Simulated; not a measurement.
**What isotropic strain −0.75 % does to CdGa2Se4**

Base system: CdGa2Se4 (space group I-4, No. 82; a = 5.8681 Å, c = 10.9788 Å).

The change: every lattice vector is shortened by 0.75 %, atoms relaxed at fixed cell.

Computed with PBE (PAW; 420 eV plane waves; scalar-relativistic without spin-orbit coupling). k-mesh 8×8×8 (Γ-centred); smearing 0.05 eV (Fermi–Dirac).

Volume per atom: 26.40 Å³ (base 27.00 Å³)
Space group: I-4 (No. 82) (base I-4 (No. 82))
Shortest interatomic distance: 2.446 Å (base 2.455 Å)
Energy relative to the base (free energy F): +1.4 meV/atom
Pressure (mean of the normal stresses, compression positive): 0.75 GPa (base -0.01 GPa)
Band gap: 1.38 eV (base 1.34 eV)
Gap character: direct at Γ (base direct at Γ)
Mean gap deformation potential ΔEg/Δln V: -1.6 eV
Width of the top valence band: 0.76 eV (base 0.69 eV)
Electron mass: 0.18 mₑ along c, 0.12 mₑ across (at Γ) (base 0.17 mₑ along c, 0.13 mₑ across (at Γ))
Valence-band top at Γ (three highest levels, from the VBM): 0.00, 0.00, -0.12 eV (base 0.00, 0.00, -0.08 eV)
Valley order (the lowest conduction-band minima on the path, energy above the VBM, named in the base's zone): Γ 1.38 eV; X (0, 0, 1/2) 2.10 eV; M (1/2, 1/2, 1/2) 2.58 eV
Largest internal atomic displacement: 0.024 Å

Final structure:

```
CELL_PARAMETERS angstrom
     -2.91205     2.91205     5.44821
      2.91205    -2.91205     5.44821
      2.91205     2.91205    -5.44821
ATOMIC_POSITIONS crystal
  Se 0.39785 0.41377 0.53375
  Se 0.58623 0.11998 0.98408
  Se 0.88002 0.86411 0.46625
  Se 0.13589 0.60215 0.01592
  Ga 0.75000 0.25000 0.50000
  Ga 0.50000 0.50000 0.00000
  Cd 0.00000 0.00000 0.00000
```

Masses are band curvatures over ±0.01 Å⁻¹ around the edge. Whether these cells are dynamically stable was not tested.
